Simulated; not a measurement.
The (21-32) surface of WC-type MoN in its 1x1 cell (cut with top plane Mo, bottom plane N), outermost plane spacing 0.26 Å in the ideal cut

Calculation: PBE (plane waves to 420 eV, PAW).

Set-up: 28 atoms, Mo14N14, 10.5 Å thick at the start (thin: gaps and levels are the slab's own); mesh 9x6x1; 0.1 eV smearing; dipole correction on; all atoms relaxed; no symmetry held; no spin, no spin-orbit, no U.

```
Property                                             Result
-----------------------------  ----------------------------
work function of the top face                       3.79 eV
energy released by relaxation                       1.33 eV
cost                           very roughly 50 core-minutes
```
